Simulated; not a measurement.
Functionals compared on the unreconstructed (100) surface of rock-salt NbC (top plane C + Nb), in the program (plane waves, PAW). The structure was relaxed with PBE; the other rows are single points on it. Cutoff 420 eV (500 eV for r2SCAN).

Model: 32-atom slab, 6.8 Å thick at the start (thin: gaps and levels are the slab's own), 5x5x1 mesh, Fermi-Dirac 0.1 eV, dipole correction, 16 atoms held, the rest relaxed; symmetry of the start imposed; no spin, no spin-orbit, no U.

| functional | work function of the top face (eV) | rough cost of the single point |
|---|---|---|
| PBE | 3.59 | – |
| RPBE | … | very roughly 80 core-seconds |

Q: Complete the blanks.

A: 
- RPBE, work function of the top face (eV): 3.43

The program is a code for electronic structure.
